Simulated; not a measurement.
Starting structure for Al on the 1x1 (110) surface of bcc Ta, one in a 2x2 cell, started at the site 'bridge Ta-Ta (span 3.3 Å)'.

```yaml
crystal:
  lattice:
    - [5.74873, 0.00000, 0.00000]
    - [-1.91624, 5.41995, 0.00000]
    - [0.00000, 0.00000, 26.50000]
  atoms:
    - { symbol: Ta, position: [0.25000, 0.25000, 0.37115] }
    - { symbol: Ta, position: [0.25000, 0.75000, 0.37115] }
    - { symbol: Ta, position: [0.75000, 0.25000, 0.37115] }
    - { symbol: Ta, position: [0.75000, 0.75000, 0.37115] }
    - { symbol: Ta, position: [0.00000, 0.00000, 0.45545] }
    - { symbol: Ta, position: [0.00000, 0.50000, 0.45545] }
    - { symbol: Ta, position: [0.50000, 0.00000, 0.45545] }
    - { symbol: Ta, position: [0.50000, 0.50000, 0.45545] }
    - { symbol: Ta, position: [0.25000, 0.25000, 0.54455] }
    - { symbol: Ta, position: [0.25000, 0.75000, 0.54455] }
    - { symbol: Ta, position: [0.75000, 0.25000, 0.54455] }
    - { symbol: Ta, position: [0.75000, 0.75000, 0.54455] }
    - { symbol: Ta, position: [0.00000, 0.00000, 0.62885] }
    - { symbol: Ta, position: [0.00000, 0.50000, 0.62885] }
    - { symbol: Ta, position: [0.50000, 0.00000, 0.62885] }
    - { symbol: Ta, position: [0.50000, 0.50000, 0.62885] }
    - { symbol: Al, position: [0.25000, 0.25000, 0.72243] }
```

Level of theory: PBE (plane waves to 420 eV, PAW).

Model: 17-atom slab, 6.8 Å thick at the start under the adsorbate (thin: gaps and levels are the slab's own), 5x5x1 mesh, Fermi-Dirac 0.1 eV, dipole correction, 8 atoms held, the rest relaxed; start symmetry kept, larger cells not searched; no spin, no spin-orbit, no U, no dispersion correction. Held atoms (counted from 1): 1, 2, 3, 4, 5, 6, 7, 8.

Question: Which atoms move most when this structure relaxes, how far, and what energy is gained?

Answer: the energy falls by 0.43 eV. At the end it is bonded to 4 Ta. In PBE it is, or lies within 0.03 eV of, the lowest of the starts that converged. Moves over a fifth of the largest (Å, atoms counted from 1):

| atom | Δx | Δy | Δz |
|---|---|---|---|
| Al17 | 0.00 | 0.00 | -0.51 |
| Ta14 | 0.07 | -0.05 | 0.12 |
| Ta15 | -0.07 | 0.05 | 0.12 |
| Ta13 | -0.07 | -0.10 | -0.01 |
| Ta16 | 0.07 | 0.10 | -0.01 |

Path of the relaxation:

```json
[
 {"step": "1", "E − E_final (eV)": "0.429", "largest force component (eV/Å)": "1.087"},
 {"step": "2", "E − E_final (eV)": "0.180", "largest force component (eV/Å)": "0.896"},
 {"step": "3", "E − E_final (eV)": "0.065", "largest force component (eV/Å)": "0.328"},
 {"step": "4", "E − E_final (eV)": "0.029", "largest force component (eV/Å)": "0.367"},
 {"step": "5", "E − E_final (eV)": "0.000", "largest force component (eV/Å)": "0.041"},
 {"step": "6", "E − E_final (eV)": "0.000", "largest force component (eV/Å)": "0.006"}
]
```
